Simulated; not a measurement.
Rocksalt MgSe under load (which lowers its space group to R-3m), PBEsol with spin-orbit coupling, rigid bands run with an electronic-structure code. Condition of this run: uniaxial stress along [111] of -2 GPa (compression positive) (the target of the relaxation). Band gap 1.54 eV, N_c = 1.29e19 cm⁻³ and N_v = 1.69e19 cm⁻³ at 300 K, conductivity masses of 0.294 mₑ (electrons) and 0.681 mₑ (holes). Take k_BT = 0.02585 eV.

### Question
Find the intrinsic carrier density and the intrinsic Fermi level.

### Answer
n_i = √(N_c N_v) exp(−E_g/2k_BT) = 1.48e19 × exp(−1.54/(2 × 0.02585)) = 1.7e6 cm⁻³. The level lies (k_BT/2) ln(N_v/N_c) = 3 meV from mid-gap (positive towards the conduction band). Each 0.1 eV added to the gap lowers n_i by a factor of 6.9.

### Question
A film of it is 3 nm thick. Estimate the confinement energies in an infinite well.

### Answer
ħ²π²/(2m t²) = 0.376 eV·nm²/(m/mₑ × t²) gives 142 meV for electrons and 61.4 meV for holes, so the gap would widen to about 1.74 eV. Finite barriers and nonparabolic bands lower this, and with several valleys or bands the heaviest mass along the normal sets the lowest level, not this average.

### Question
What built-in voltage has an abrupt junction with N_A = 1e17 and N_D = 1e18 cm⁻³, all dopants ionised?

### Answer
V_bi = E_g/e − (k_BT/e) ln(N_c N_v/(N_A N_D)) = 1.54 − 0.02585 × 7.69 = 1.34 V, for the computed gap.

Rigid bands with the computed gap; masses take one relaxation time for all states.
